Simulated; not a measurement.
Consider a (001) superlattice of 1 unit cells of CsPbBr3 and 3 of CsSnBr3 (both in the cubic perovskite type), in-plane lattice that of CsPbBr3; the cell holds Cs4Br12Pb1Sn3 (CsPbBr3 and CsSnBr3 held in this type, which need not be the stable form; untilted and non-polar, as the cell's symmetry holds it, where a distortion can lie lower).

Method: PBE (plane waves to 420 eV, PAW). Scalar-relativistic, without spin–orbit coupling; with elements this heavy it can move edges by tenths of an eV. Its k-point mesh 5×5×2, Fermi–Dirac width 0.01 eV.

Task: Predict its period and gap.

Result: The period is 23.58 Å and the in-plane lattice vector is 6.000 Å. The strain of bulk CsSnBr3 held on this lattice, in plane and along the normal is +1.87 %, then -0.51 % and the PBE gap of the superlattice over the mesh and listed points off it is 0.90 eV.
